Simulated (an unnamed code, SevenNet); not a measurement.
For LaC2 (I4/mmm, No. 139), the machine-learned potential SevenNet-l3i5 (trained on PBE and PBE+U data) gives:

```
Quantity               Value
-------------------  -------
lattice parameter a  3.949 Å
c axis length        6.578 Å
```

Q: What does r²SCAN+rVV10 in the unnamed code (plane waves, PAW) give for the same quantities?

A: 
- lattice constant a: 3.936 Å (falls by 0.3 %)
- lattice parameter c: 6.564 Å (drops by 0.2 %)

Changes are worked out from the printed values.

Unless a cell is named, each level is at its own relaxed cell (SevenNet-l3i5 17.10, r²SCAN+rVV10 16.95 Å³/atom).

The unnamed code's density-functional and Hartree–Fock values are scalar-relativistic unless marked +SOC, with PAW data made under PBE.

The unnamed code is a quantum-chemistry and plane-wave program.
